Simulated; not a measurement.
Consider KCl in the rock salt structure (space group Fm-3m, No. 225; a = 6.3812 Å). Axes: x, y, z lie along the cube axes.

Method: PBE, PAW, cutoff 420 eV, without spin-orbit coupling.

Free-standing slabs (2 atom(s) a layer) normal to the z axis with 15 Å of vacuum; in-plane cell held at bulk.

One change was made to it. Results:

The gap character comes out as direct at Γ; the band gap drops by 0.11 eV, from 5.05 eV to 4.94 eV.

Name the change that was made.
(A) 1 layer
(B) 7 layers
(C) 2 layers
(D) 3 layers

B, 7 layers. For comparison, the band gap in the other runs: 2 layers gives 4.89 eV; 1 layer gives 4.61 eV; 3 layers gives 4.89 eV.

No phonon test of stability was made. Labels are those of the standard path for the cell's own space group.
